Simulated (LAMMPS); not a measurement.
Dislocation glide with the stress varied; first case: a periodic row of edge dislocations in Ta (bcc), 139 Å apart on the (-110) plane, under a shear stress of 50 MPa at 300 K (12222 atoms).

Level of theory: classical MD, pair style eam/alloy, file CuTa.eam.alloy (LAMMPS).

```json
[
 {"stress (MPa)": "50", "speed": "149 ± 8 m/s", "drag": "9.6e-5 Pa s"},
 {"stress (MPa)": "100", "speed": "305 ± 7 m/s", "drag": "9.4e-5 Pa s"},
 {"stress (MPa)": "200", "speed": "560 ± 11 m/s", "drag": "0.00010 Pa s"}
]
```

Uncertainties are statistical and leave out the potential's own error.
